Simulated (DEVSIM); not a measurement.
Device: Schottky contact on n-type In0.49Ga0.51P, at 300 K.

| layer (left to right) | material | thickness (μm) | Nd (cm⁻³) | τn (s) | τp (s) |
|---|---|---|---|---|---|
| 1 | In0.49Ga0.51P | 12.0 | 7.9e16 | 5.1e-10 | 5.1e-10 |

Left contact: Schottky, work function 5.43 eV, emission velocity 2.9e6 cm/s. Right contact: ohmic. Voltage is applied to the left contact. Recombination: SRH at mid-gap, radiative, Auger. Mobility is constant in doping.

The device is made up for the run: typed textbook-type constants, with dimensions and the other settings drawn at random. Values at 300 K.

| parameter | In0.49Ga0.51P |
|---|---|
| gap (eV) | 1.89 |
| affinity (eV) | 4 |
| permittivity | 11.8 |
| Nc (cm⁻³) | 9e17 |
| Nv (cm⁻³) | 1.3e19 |
| μn (cm²/Vs) | 1500 |
| μp (cm²/Vs) | 80 |
| B (cm³/s) | 1e-10 |
| Cn (cm⁶/s) | 3e-30 |
| Cp (cm⁶/s) | 3e-30 |

Model (solved in DEVSIM): 1D drift-diffusion, Boltzmann statistics, complete ionisation; no tunnelling, impact ionisation, image-force lowering or self-heating. Metal contacts follow the ideal Schottky-Mott rule: no Fermi-level pinning, no interface dipoles.

Problem. Tabulate band edges, carrier densities and field at 1.15 V on the left contact.

Solution. Energies count from the Fermi level of the right contact; mesh points crowd at the junctions.

```
x (μm)   Ec (eV)  Ev (eV)  n (cm⁻³)  p (cm⁻³)  field (V/cm)
-------  -------  -------  --------  --------  ------------
0.000      0.280   -1.610    1.7e13    2.4e11        -68000
0.01516    0.191   -1.699    5.5e14     7.6e9        -50000
0.03984    0.103   -1.787    1.6e16     2.6e8        -22000
0.07590    0.067   -1.823    6.7e16     5.9e7         -2900
0.1676     0.062   -1.828    7.9e16     3.8e7           ≈ 0
0.2881     0.062   -1.828    7.9e16     2.6e7           ≈ 0
0.4844     0.062   -1.828    7.9e16     1.4e7           ≈ 0
0.9503     0.062   -1.828    7.9e16   3400000           ≈ 0
1.500      0.062   -1.827    7.9e16    620000           ≈ 0
2.458      0.063   -1.827    7.9e16     32000           ≈ 0
4.019      0.063   -1.827    7.9e16       270           ≈ 0
7.304      0.063   -1.827    7.9e16     < 1e2           ≈ 0
9.126      0.063   -1.827    7.9e16     < 1e2           ≈ 0
10.24      0.063   -1.827    7.9e16     < 1e2           ≈ 0
11.06      0.063   -1.827    7.9e16     < 1e2           ≈ 0
11.43      0.063   -1.827    7.9e16     < 1e2           ≈ 0
11.66      0.063   -1.827    7.9e16     < 1e2           ≈ 0
11.80      0.063   -1.827    7.9e16     < 1e2           ≈ 0
11.91      0.063   -1.827    7.9e16     < 1e2           ≈ 0
11.95      0.063   -1.827    7.9e16     < 1e2           ≈ 0
11.98      0.063   -1.827    7.9e16     < 1e2           ≈ 0
12.00      0.063   -1.827    7.9e16     < 1e2           ≈ 0
```
